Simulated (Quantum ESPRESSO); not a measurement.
A self-consistent single point of Cu3Sb4O12 (Im-3, 19 atoms in the cell) with Quantum ESPRESSO.

Method: PBEsol, PSlibrary PAW (PBE) pseudopotentials (plane waves; Quantum ESPRESSO).

```
CELL_PARAMETERS angstrom
      3.90550     3.90550     3.90550
     -3.90550     3.90550     3.90550
     -3.90550    -3.90550     3.90550
ATOMIC_POSITIONS crystal
  Cu 0.00000 0.50000 0.50000
  Cu 0.50000 0.50000 0.00000
  Cu 0.50000 0.00000 0.50000
  Sb 0.00000 0.50000 0.00000
  Sb 0.00000 0.00000 0.50000
  Sb 0.50000 0.00000 0.00000
  Sb 0.50000 0.50000 0.50000
  O  0.49934 0.81484 0.31418
  O  0.50066 0.18516 0.68582
  O  0.87098 0.81484 0.68582
  O  0.12902 0.18516 0.31418
  O  0.81484 0.31418 0.50066
  O  0.18516 0.68582 0.49934
  O  0.81484 0.68582 0.12902
  O  0.18516 0.31418 0.87098
  O  0.68582 0.12902 0.18516
  O  0.31418 0.87098 0.81484
  O  0.31418 0.50066 0.18516
  O  0.68582 0.49934 0.81484
```
Moments meant for the start (each program seeds them in its own way; μB, in the order of the atoms Cu Cu Cu Sb Sb Sb Sb O O O O O O O O O O O O): 1.0 1.0 1.0 0.0 0.0 0.0 0.0 0.0 0.0 0.0 0.0 0.0 0.0 0.0 0.0 0.0 0.0 0.0 0.0.

Reference input (self-consistent single point, DFT, PBEsol, plane waves, PSlibrary PAW (PBE) pseudopotentials): ecutwfc = 55 Ry; ecutrho = 330 Ry; occupations = smearing; smearing = gaussian; degauss = 0.0073499 Ry; nspin = 2; input_dft = pbesol; K_POINTS = automatic 3 3 3 0 0 0; conv_thr = 1e-10 Ry; mixing_beta = 0.4. This run's input differs from it in these lines:

```diff
@@ -50,3 +50,3 @@
 K_POINTS automatic
-3 3 3  0 0 0
+5 5 5  0 0 0
```

The program printed (abridged):

```
     Self-consistent Calculation

     iteration #  1     ecut=    55.00 Ry     beta= 0.40

     total energy              =   -2491.85306754 Ry
     estimated scf accuracy    <       4.87535196 Ry

     total magnetization       =     2.50 Bohr mag/cell
     absolute magnetization    =     2.61 Bohr mag/cell

     iteration #  2     ecut=    55.00 Ry     beta= 0.40

     total energy              =   -2492.96198912 Ry
     estimated scf accuracy    <       2.94290348 Ry

     total magnetization       =     1.01 Bohr mag/cell
     absolute magnetization    =     1.05 Bohr mag/cell

     iteration #  3     ecut=    55.00 Ry     beta= 0.40

   [... lines left out ...]
     atom   9 (R=0.108)  charge=  5.5504  magn=  0.0396
     atom  10 (R=0.108)  charge=  5.5504  magn=  0.0396
     atom  11 (R=0.108)  charge=  5.5504  magn=  0.0396
     atom  12 (R=0.108)  charge=  5.5504  magn=  0.0396
     atom  13 (R=0.108)  charge=  5.5504  magn=  0.0396
     atom  14 (R=0.108)  charge=  5.5504  magn=  0.0396
     atom  15 (R=0.108)  charge=  5.5504  magn=  0.0396
     atom  16 (R=0.108)  charge=  5.5504  magn=  0.0396
     atom  17 (R=0.108)  charge=  5.5504  magn=  0.0396
     atom  18 (R=0.108)  charge=  5.5504  magn=  0.0396
     atom  19 (R=0.108)  charge=  5.5504  magn=  0.0396
     End of self-consistent calculation

     the Fermi energy is     7.4017 ev

!    total energy              =   -2493.44726833 Ry
     estimated scf accuracy    <          9.2E-12 Ry
     smearing contrib. (-TS)   =      -0.00270038 Ry
     internal energy E=F+TS    =   -2493.44456795 Ry

     total magnetization       =     1.68 Bohr mag/cell
     absolute magnetization    =     1.90 Bohr mag/cell

     convergence has been achieved in  17 iterations

     Forces acting on atoms (cartesian axes, Ry/au):

     atom    1 type  1   force =     0.00000000    0.00000000    0.00000000
     atom    2 type  1   force =     0.00000000    0.00000000    0.00000000
     atom    3 type  1   force =     0.00000000    0.00000000    0.00000000
     atom    4 type  2   force =     0.00000000    0.00000000    0.00000000
   [... lines left out ...]

     Total force =     0.036490     Total SCF correction =     0.000010

          total   stress  (Ry/bohr**3)                   (kbar)     P=     -102.96
  -0.00069989   0.00000000  -0.00000000         -102.96        0.00       -0.00
   0.00000000  -0.00069989   0.00000000            0.00     -102.96        0.00
  -0.00000000   0.00000000  -0.00069989           -0.00        0.00     -102.96

   JOB DONE.
```

The run converged in 17 iterations. Against the reference run the free energy falls by 1.1 meV/atom, the pressure goes from -10.19 to -10.30 GPa, the largest force hardly changes (0.276 to 0.271 eV/Å) and the net moment falls clearly, from 1.97 to 1.68 μB per cell, so the 3 3 3 mesh is too coarse for the moment.

The starting cell comes from a database of computed structures (which also holds hypothetical and non-ambient phases and stackings), without a prior relaxation at this level. Its lattice was rescaled by a random factor within 2.5 % of one. The magnetic order is the one reached from the typed start; others were not searched systematically. With a pressure of about -10 GPa the cell is away from its equilibrium volume at this level.

Cost on one core of a shared machine: roughly 10 min.
